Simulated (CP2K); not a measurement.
# Several settings converged on a (001) slab of TaS2 (cut from a parent of space group no. 164; 3 atoms in the cell)

```
CELL_PARAMETERS angstrom
      3.39301     0.00000     0.00000
     -1.69650     2.93843     0.00000
      0.00000     0.00000    17.04032
ATOMIC_POSITIONS crystal
  Ta 0.00000 0.00000 0.50000
  S  0.66667 0.33333 0.41079
  S  0.33333 0.66667 0.58921
```

Base method: PBEsol, GPW, DZVP-MOLOPT-SR-GTH basis, GTH-PBE potentials (GTH_POTENTIALS) (CP2K).

Base settings: CUTOFF = 500 Ry; REL_CUTOFF = 60 Ry; SMEAR/METHOD = GAUSSIAN; SIGMA = 0.1 eV; KPOINTS/SCHEME = MONKHORST-PACK 5 5 1; XC_FUNCTIONAL = PBE:PBESOL; Ta/BASIS_SET = DZVP-MOLOPT-SR-GTH-q13; Ta/POTENTIAL = GTH-PBE-q13; S/BASIS_SET = DZVP-MOLOPT-SR-GTH-q6; S/POTENTIAL = GTH-PBE-q6.

Core times come from one kind of shared machine, to one figure; runs under 30 s give none.

**The vacuum**

The mesh stays at the base's, so the ladder's end is converged at best in this setting alone.

Only quantities that move along the ladder and can be compared are tabulated; forces are left out, as grid noise moves with the cell.

```tsv
vacuum between outermost atoms (Å)	free energy less the last step's (meV/atom)	core time / last (rough)
3.0	-39.03	–
4.0	0.89	–
5.0	0.95	–
6.0	-0.27	–
7.0	-0.17	–
8.0	-0.03	–
10.0	0.00	–
12.0	0.00	–
14.0	0.00	0.5
17.0	0.00	0.5
20.0	0.01	0.5
25.0	0.01	0.7
30.0	0.00	1
```

Smallest vacuum between outermost atoms (Å) that holds the free energy within 2 meV/atom of the last step, with all finer ones: 4.0; the step before is off by 39 meV/atom.

**The k-point mesh**

Moved along: GAMMA_CENTERED.

Only quantities that move along the ladder and can be compared are tabulated.

| KPOINTS/SCHEME | free energy less the last step's (meV/atom) | largest difference of a force vector from the last step's (eV/Å) |
|---|---|---|
| MONKHORST-PACK 2 2 1 | 395.48 | 0.724 |
| MONKHORST-PACK 3 3 1 | 31.08 | 0.004 |
| MONKHORST-PACK 4 4 1 | -17.12 | 0.049 |
| MONKHORST-PACK 5 5 1 | -9.73 | 0.123 |
| MONKHORST-PACK 6 6 1 | 11.11 | 0.164 |
| MONKHORST-PACK 7 7 1 | 13.86 | 0.049 |
| MONKHORST-PACK 8 8 1 | 7.35 | 0.013 |
| MONKHORST-PACK 10 10 1 | -1.94 | 0.003 |
| MONKHORST-PACK 11 11 1 | -2.23 | 0.018 |
| MONKHORST-PACK 13 13 1 | 1.30 | 0.018 |
| MONKHORST-PACK 15 15 1 | 0.43 | 0.005 |
| MONKHORST-PACK 18 18 1 | -0.35 | 0.007 |
| MONKHORST-PACK 21 21 1 | 0.23 | 0.000 |
| MONKHORST-PACK 24 24 1 | -0.09 | 0.002 |
| MONKHORST-PACK 29 29 1 | 0.00 | 0.000 |

Coarsest KPOINTS/SCHEME that holds the free energy within 0.5 meV/atom of the last step, with all finer ones: MONKHORST-PACK 15 15 1; the step before is off by 1.3 meV/atom.

Coarsest KPOINTS/SCHEME that holds the forces within 0.01 eV/Å of the last step, with all finer ones: MONKHORST-PACK 15 15 1; the step before is off by 0.018 eV/Å.

On the base run: the starting cell comes from a database of computed structures (which also holds hypothetical and non-ambient phases and stackings), without a prior relaxation at this level. The slab is cut from that crystal, and its faces are unrelaxed. Its lattice was rescaled by up to half a per cent. Spin polarisation is off; with an odd number of electrons in the cell that forces a metal, and a magnetic state may lie lower. Values carry the incompleteness of an atom-centred basis. The potentials were made for another functional than the one used. Without a gap this mesh is coarse (it stands for a supercell whose shortest in-plane vector is 17 Å).
